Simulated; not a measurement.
What 6 layers does to hypothetical diamond Ta

Take Ta in the diamond structure (space group Fd-3m, No. 227; a = 6.0035 Å; a hypothetical phase, not in the database extracts checked) as the base. The direction [110] below refers to the cube axes; in the final structure z is the slab's normal.

Modification: a free-standing slab of 6 layers (12 atoms, 2 a layer) is cut normal to [110], with 15 Å of vacuum and the in-plane cell held at bulk.

All numbers come from PBEsol (plane waves to 420 eV, PAW, no SOC). Γ-centred 11×8×1 mesh, Fermi–Dirac width 0.05 eV, for the changed cell.

```tsv
quantity	base	changed	shift
layer's space group (with vacuum)	–	Pmna (No. 53)	–
shortest interatomic distance	260.0 pm	257.1 pm	-2.85 pm
band gap	zero	zero	–
thickness between the outermost nuclei	–	6.94 Å	–
```

The slab did not keep the diamond structure: on relaxation it collapsed into a denser film, with atoms moving by up to 2.0 Å and neighbouring layers merging, and its energy per atom fell below that of the diamond-type bulk. The changed values describe this collapsed film.

Final structure:

```
CELL_PARAMETERS angstrom
      4.24509     0.00000     0.00000
      0.00000     6.00347     0.00000
      0.00000     0.00000    25.61273
ATOMIC_POSITIONS crystal
  Ta 0.75000 0.47689 0.36457
  Ta 0.25000 0.77311 0.36457
  Ta 0.25000 0.00415 0.45414
  Ta 0.75000 0.24585 0.45414
  Ta 0.75000 0.75457 0.44751
  Ta 0.25000 0.49543 0.44751
  Ta 0.25000 0.25457 0.55249
  Ta 0.75000 0.99543 0.55249
  Ta 0.75000 0.50415 0.54586
  Ta 0.25000 0.74585 0.54586
  Ta 0.25000 0.97689 0.63543
  Ta 0.75000 0.27311 0.63543
```

No phonon test of stability was made. All final runs are without spin polarisation. Magnetism was therefore not tested.

The program is a code for electronic structure.
